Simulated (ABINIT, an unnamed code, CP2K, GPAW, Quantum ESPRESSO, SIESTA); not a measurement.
**One structure in several programs: Ti (P6_3/mmc, 2 atoms in the cell)**

Self-consistent single point.

```
CELL_PARAMETERS angstrom
      1.47500    -2.55477     0.00000
      1.47500     2.55477     0.00000
      0.00000     0.00000     4.68000
ATOMIC_POSITIONS crystal
  Ti 0.33333 0.66667 0.25000
  Ti 0.66667 0.33333 0.75000
```

All programs got the same cell, k-point mesh and kind of occupations (in the unnamed code's words: kpoints.mp_grid.grid = 13 13 7; scf.occupations.method = fermi_dirac; scf.occupations.width = 0.1 eV); potentials, basis and cutoffs are each program's usual ones.

```
code                                                                                                                                model  pressure (GPa)  k-points       cutoff
----------------  -----------------------------------------------------------------------------------------------------------------------  --------------  --------  -----------
GPAW                                                                                         PBE, GPAW PAW datasets PBE (gpaw-data 1.0.1)           -1.29        84       850 eV
ABINIT                                                           PBE, norm-conserving pseudopotentials (PseudoDojo nc-sr-05 PBE standard)           -1.31        84        42 Ha
unnamed                                                                                                            PBE, default PAW files           -1.37        84      default
Quantum ESPRESSO                                                          PBE, PseudoDojo standard norm-conserving (PBE) pseudopotentials           -1.31        84        85 Ry
CP2K                                                              PBE, GPW, DZVP-MOLOPT-SR-GTH basis, GTH-PBE potentials (GTH_POTENTIALS)           -0.72       592  grid 600 Ry
SIESTA            GGA PBE, numerical atomic orbitals DZP, PseudoDojo PBE standard norm-conserving potentials (rewritten from UPF to PSML)           -3.73       592  grid 300 Ry
```

The spread over the programs that give each value: pressure within 3.01 GPa.

The starting cell has typed, rounded lattice constants, without a prior relaxation at this level. On the unnamed code's run: Spin polarisation is off.

Task: Why do the programs differ, and what cannot be compared?

Result: Differences of this kind can come from the potentials, where these differ, and from what each basis and cutoff leave unconverged. The zero of total energies and Fermi levels follows the potentials and each program's conventions, so they are not compared here. CP2K and SIESTA use small atom-centred bases, whose incompleteness enters pressures, forces and empty levels differently from a plane-wave cutoff. The unnamed code's pressure is given at a fixed set of plane waves, as the other plane-wave codes print theirs. The programs reduce the same mesh by symmetry to different extents, which changes the work and not the result. In the pressure, SIESTA (by 2.42) lies more than 1 GPa from the median of the plane-wave programs.

Left out of this page: Elk and FLEUR (not drawn, or without a comparable value).

The unnamed code is a program for electronic structure.

Keys are those of the unnamed code.
